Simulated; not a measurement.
```yaml
crystal:
  lattice:
    - [6.43238, 0.00000, 0.00000]
    - [0.00000, 3.21619, 0.00000]
    - [0.00000, 0.00000, 28.17906]
  atoms:
    - { symbol: O, position: [0.25000, 0.00000, 0.01498] }
    - { symbol: P, position: [0.75000, 0.00000, 0.00854] }
    - { symbol: B, position: [0.25000, 0.50000, 0.04444] }
    - { symbol: B, position: [0.75000, 0.50000, 0.04696] }
    - { symbol: P, position: [0.00111, 0.50000, 0.08526] }
    - { symbol: P, position: [0.49889, 0.50000, 0.08526] }
    - { symbol: B, position: [0.00416, 0.00000, 0.12566] }
    - { symbol: B, position: [0.49584, 0.00000, 0.12566] }
    - { symbol: P, position: [0.25000, 0.00000, 0.16674] }
    - { symbol: P, position: [0.75000, 0.00000, 0.16513] }
    - { symbol: B, position: [0.25000, 0.50000, 0.20706] }
    - { symbol: B, position: [0.75000, 0.50000, 0.20555] }
    - { symbol: P, position: [0.99731, 0.50000, 0.24660] }
    - { symbol: P, position: [0.50269, 0.50000, 0.24660] }
    - { symbol: B, position: [0.99715, 0.00000, 0.28697] }
    - { symbol: B, position: [0.50285, 0.00000, 0.28697] }
    - { symbol: P, position: [0.25000, 0.00000, 0.32570] }
    - { symbol: P, position: [0.75000, 0.00000, 0.32889] }
    - { symbol: B, position: [0.25000, 0.50000, 0.36518] }
    - { symbol: B, position: [0.75000, 0.50000, 0.37013] }
    - { symbol: P, position: [0.01153, 0.50000, 0.40802] }
    - { symbol: P, position: [0.48847, 0.50000, 0.40802] }
    - { symbol: B, position: [0.02988, 0.00000, 0.44845] }
    - { symbol: B, position: [0.47012, 0.00000, 0.44845] }
    - { symbol: O, position: [0.25000, 0.00000, 0.47839] }
    - { symbol: P, position: [0.75000, 0.00000, 0.48408] }
    - { symbol: Zn, position: [0.25000, 0.50000, 0.53210] }
    - { symbol: Zn, position: [0.75000, 0.50000, 0.54173] }
    - { symbol: O, position: [0.01630, 0.50000, 0.57715] }
    - { symbol: O, position: [0.48370, 0.50000, 0.57715] }
    - { symbol: Zn, position: [0.00798, 0.00000, 0.62065] }
    - { symbol: Zn, position: [0.49202, 0.00000, 0.62065] }
    - { symbol: O, position: [0.25000, 0.00000, 0.66358] }
    - { symbol: O, position: [0.75000, 0.00000, 0.65932] }
    - { symbol: Zn, position: [0.25000, 0.50000, 0.70606] }
    - { symbol: Zn, position: [0.75000, 0.50000, 0.70249] }
    - { symbol: O, position: [0.99452, 0.50000, 0.74570] }
    - { symbol: O, position: [0.50548, 0.50000, 0.74570] }
    - { symbol: Zn, position: [0.99289, 0.00000, 0.78785] }
    - { symbol: Zn, position: [0.50711, 0.00000, 0.78785] }
    - { symbol: O, position: [0.25000, 0.00000, 0.82708] }
    - { symbol: O, position: [0.75000, 0.00000, 0.83237] }
    - { symbol: Zn, position: [0.25000, 0.50000, 0.86805] }
    - { symbol: Zn, position: [0.75000, 0.50000, 0.87487] }
    - { symbol: O, position: [0.01505, 0.50000, 0.91366] }
    - { symbol: O, position: [0.48495, 0.50000, 0.91366] }
    - { symbol: Zn, position: [0.01346, 0.00000, 0.95597] }
    - { symbol: Zn, position: [0.48654, 0.00000, 0.95597] }
```

These are PBE (plane waves to 420 eV, PAW) values and carry that method's errors. No spin–orbit coupling; PBE gaps are too small against experiment. Its k-point mesh 4×7×1, Fermi–Dirac width 0.01 eV.

Problem. This cell holds two materials in layers. Name them, and give its gap.

Solution. A (001) superlattice of 6 double layers of BP and 6 of ZnO (both in the zinc blende type), in-plane lattice that of BP; at each interface one plane holds the two anions half and half, in a 2x1 pattern; the cell holds O12P12B12Zn12 (ZnO held in this type, which need not be the stable form).
PBE gap of the superlattice over the mesh and listed points off it: closed, bands overlapping by 0.2 eV, a closing that PBE's small gaps can cause
